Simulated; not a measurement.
**W, response to strain**

The reference is W in the bcc (W type) structure (space group Im-3m, No. 229; a = 3.169 Å; relaxed with 0.1 eV smearing).

Strains are applied to the cell and any free atomic positions relax.

The values are results of r2SCAN, PAW, 500 eV (no spin-orbit coupling), not measurements.

Candidates:
(a) isotropic strain −3.00 %
(b) isotropic strain −1.00 %
(c) isotropic strain −0.50 %
(d) isotropic strain −2.00 %

Notes on the quantities. energy relative to the base: free energy F.

### Question
Order them by energy relative to the base, highest first.

### Answer
(a) isotropic strain −3.00 % (+141 meV/atom), (d) isotropic strain −2.00 % (+61 meV/atom), (b) isotropic strain −1.00 % (+15 meV/atom), (c) isotropic strain −0.50 % (+3.6 meV/atom)

Whether these cells are dynamically stable was not tested. All final runs are without spin polarisation.
